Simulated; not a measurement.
**Several settings converged on ScBr3 (P3m1, 8 atoms in the cell)**

```yaml
crystal:
  lattice:
    - [9.88894, 0.00000, 0.00000]
    - [-4.94447, 8.56408, 0.00000]
    - [0.00000, 0.00000, 3.51372]
  atoms:
    - { symbol: Sc, position: [0.33333, 0.66667, 0.76423] }
    - { symbol: Sc, position: [0.66667, 0.33333, 0.25000] }
    - { symbol: Br, position: [0.21593, 0.43187, 0.25000] }
    - { symbol: Br, position: [0.78407, 0.56813, 0.75000] }
    - { symbol: Br, position: [0.78407, 0.21593, 0.75000] }
    - { symbol: Br, position: [0.21593, 0.78407, 0.25000] }
    - { symbol: Br, position: [0.56813, 0.78407, 0.25000] }
    - { symbol: Br, position: [0.43187, 0.21593, 0.75000] }
```

Base method: PBEsol, default PAW files made with PBE (plane waves).

Base settings: basis.ecutwfc = 420 eV; kpoints.mp_grid.grid = 1 1 5; hamiltonian.xc = pbesol; hamiltonian.pseudopotentials = {kind: paw} (the program's default PAW files); scf.occupations.method = fermi_dirac; scf.occupations.width = 0.02 eV.

The count of work is k-points × plane waves × bands × iterations; it is no time. Core times come from one kind of shared machine, to one figure; runs under 30 s give none.

**The cutoff for other potential files**

Level: DFT, PBEsol, plane waves, harder PAW files (source: dft) made with PBE.

In this ladder: hamiltonian.pseudopotentials = {kind: paw, source: dft}.

The second cell is the first with its lattice scaled by 0.98.

The mesh stays at the base's, so the ladder's end is converged at best in this setting alone.

The first pressure column holds the program's estimate of the finite-basis (Pulay) stress, which hides part of the cutoff error; the other is without it.

Only quantities that move along the ladder and can be compared are tabulated; the gap is left out on so coarse a mesh.

```csv
basis.ecutwfc,free energy less the last step's (meV/atom),energy of the compressed cell less the first (meV/atom),pressure (GPa),pressure without the Pulay estimate (GPa),largest difference of a force vector from the last step's (eV/Å),count of work / last
305 eV,3266.86,23.65,-0.90,-72.96,0.045,0.096
375 eV,487.75,14.03,-0.63,-15.71,0.012,0.15
475 eV,19.40,6.20,-0.64,-1.63,0.001,0.21
580 eV,0.39,5.55,-0.64,-0.65,0.000,0.30
680 eV,0.27,5.54,-0.64,-0.64,0.000,0.35
815 eV,0.18,5.54,-0.64,-0.64,0.000,0.46
1020 eV,0.07,5.54,-0.64,-0.64,0.000,0.65
1360 eV,0.00,5.54,-0.64,-0.64,0.000,1.0
```

Coarsest basis.ecutwfc that holds the pressure within 0.2 GPa of the last step, with all finer ones: 375 eV, at 0.15 of the last step's count of work; the step before is off by 0.26 GPa.

Coarsest basis.ecutwfc that holds the free energy within 5 meV/atom of the last step, with all finer ones: 580 eV, at 0.30 of the last step's count of work; the step before is off by 19 meV/atom.

Coarsest basis.ecutwfc that holds the forces within 0.01 eV/Å of the last step, with all finer ones: 475 eV, at 0.21 of the last step's count of work; the step before is off by 0.012 eV/Å.

The energy difference between the two cells stays within 1 meV/atom of the last step's from 475 eV on, the total only from 580 eV on: much of the error is common to both cells and cancels.

At the lowest cutoff the pressure without the Pulay estimate lies 72.3 GPa under the last step's, the usual sign of Pulay stress in an incomplete plane-wave basis.

**The relaxed cell against the cutoff**

On ScBr₃ (P6_3/mmc, 8 atoms in the cell): atoms on their sites.

In this ladder: relax = cell and atoms.

The mesh stays at the base's, so the ladder's end is converged at best in this setting alone.

Only quantities that move along the ladder and can be compared are tabulated; the gap is left out on so coarse a mesh.

| basis.ecutwfc | relaxed volume (Å³/atom) | relaxation steps | core time / last (rough) |
|---|---|---|---|
| 210 eV | 39.012 | 31 | 0.6 |
| 250 eV | 39.431 | 33 | 0.7 |
| 295 eV | 39.196 | 19 | 0.5 |
| 355 eV | 40.185 | 9 | – |
| 420 eV | 41.518 | 8 | – |
| 505 eV | 41.204 | 8 | 0.5 |
| 630 eV | 41.449 | 8 | 0.7 |
| 840 eV | 41.469 | 8 | 1 |

Coarsest basis.ecutwfc that holds the relaxed volume within 0.041 Å³/atom of the last step, with all finer ones: 630 eV; the step before is off by 0.26 Å³/atom. The approach isn't smooth: 420 eV lies nearer the last step than 505 eV does. The chains of this structure are only weakly bound to each other, so the volume is soft, and where a relaxation stops can matter as well as the cutoff.

At the lowest cutoff the cell relaxes to a volume 5.9 % smaller than at the highest. The program relaxes on a stress corrected for the finite basis.

On the base run: the starting cell comes from a database of computed structures (which also holds hypothetical and non-ambient phases and stackings), without a prior relaxation at this level. This structure of chains is a hypothetical one: known ScBr₃ is layered, so the volumes here aren't those of the real compound. Its lattice was rescaled by up to half a per cent. One atom was moved a little off its site on purpose.

Keys are those of the program.
